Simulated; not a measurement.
Cost and result by functional for the surface energy of the (110) surface of LaB6 in its 1x1 cell (cut with top plane 2 B, bottom plane 2 B), outermost plane spacing 0.88 Å in the ideal cut, in the program (plane waves, PAW). Single points on the PBE structure, on one kind of machine; costs are rough ratios of the slab run's core time (references not counted) to the cheapest single point. r2SCAN's cost holds its higher cutoff (500 against 420 eV). Differences are taken against r2SCAN for comparison alone: no measured value is at hand, so the table doesn't rank accuracy.

Model: 28-atom slab, B24La4, 10.6 Å thick at the start, 9x7x1 mesh, Fermi-Dirac 0.1 eV, dipole correction, all atoms relaxed; symmetry of the start imposed; no spin, no spin-orbit, no U. These notes are the PBE run's.

| functional | relative cost | surface energy (J/m²) | less r2SCAN (J/m²) |
|---|---|---|---|
| PBEsol | 1 | 3.03 | 0.13 |
| LDA | 1 | 3.17 | 0.27 |
| RPBE | 1 | 2.58 | -0.32 |
| r2SCAN | 3 | 2.90 | 0.00 |
| PBE (the relaxed run's value) | – | 2.78 | -0.12 |

The values span 0.59 J/m², while the single points' costs differ by a factor of roughly 3. Differences are of unrounded values.

The program is an electronic-structure code.
